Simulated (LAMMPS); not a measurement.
System: a symmetric tilt boundary about [001] in Au (fcc), boundary plane (410).

All values are model results, not measurements: classical MD, pair style eam, the elements' _u3.eam files (universal-3 set of Foiles, Baskes and Daw) (LAMMPS).

Σ17, energy 0.64 J/m² at 0 K; heated in steps, 60 ps sampled at each, free outer surfaces; steps at which the grains lost their order are left out.

```csv
T (K),disordered width (Å),disordered share in the grains
668,2.4,0.00
936,___,0.00
1070,___,0.04
```

Question: What belongs in the gaps?

Answer: 
- 1070, disordered width (Å): 13.0
- 936, disordered width (Å): 4.9
